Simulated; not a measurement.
**Mg interstitial in metastable polar orthorhombic HfO2**

Method: PBE, PAW (plane waves to 420 eV). Cell: 96 sites, 2×2×2 repeats of a cell of 12 atoms; final energies on a 2×2×2 shifted mesh. Site at the start: void with 3O nearest, no. 1. Charged cells carry a point-charge image correction with potential alignment at far atoms. Dielectric constants: PBE linear response of the host. Host gap at this level: 4.36 eV. A cell of this size leaves errors of a few tenths of an eV. PBE underestimates the host's gap, which shifts levels and can delocalise carriers. Spin–orbit coupling is left out, which matters for these heavy elements. Each state is the lowest found from its start.

Formation energies E_f are given with the Fermi level at the valence-band maximum. Chemical conditions: Hf-rich (Δμ(Mg) = -0.22 eV, bounded by rock-salt MgO; only phases computed here count, gases as isolated molecules at 0 K); O-rich (Δμ(Mg) = -5.37 eV, bounded by rock-salt MgO; only phases computed here count, gases as isolated molecules at 0 K). Reference phases: Mg: hcp Mg.

The name describes the start; the neighbours show where the atoms ended.

Charges with a result: +2, +1, 0. Others weren't obtained, and one of them could lie lower, also by skipping a charge.

| charge | moment (μB) | point group | largest move off a lattice site (Å) | neighbours of the last Mg atom of the defect at the end (Å) | image correction with alignment (eV) | E_f, Hf-rich (eV) | E_f, O-rich (eV) |
|---|---|---|---|---|---|---|---|
| +2 | not spin-polarised | C1 | 0.62 | O 1.90, O 2.00, O 2.01, O 2.05, O 2.06, O 2.08 | 0.52 | -2.93 | 2.22 |
| +1 | 1.0 | C1 | 0.62 | O 1.92, O 1.96, O 2.01, O 2.03, O 2.10, O 2.13 | 0.22 | 0.94 | 6.09 |
| 0 | not spin-polarised | C1 | 0.65 | O 1.93, O 1.94, O 2.01, O 2.02, O 2.12, O 2.13 | 0.00 | 4.57 | 9.72 |

Point groups are those of the whole cell at tolerances of 0.03 and 0.1 Å ("near" where only the looser one holds); none is given for unsettled states.

Transition levels above the valence-band maximum: ε(+2/+1) = 3.87 eV; ε(+1/0) = 3.63 eV. On the lower envelope of the bound states, inside the gap: (+2/0) at 3.75 eV; the others aren't thermodynamic.

Flagged in the runs: a host whose relaxation on this sampling wasn't shown to rest, a strain field that reaches the edge of the cell.
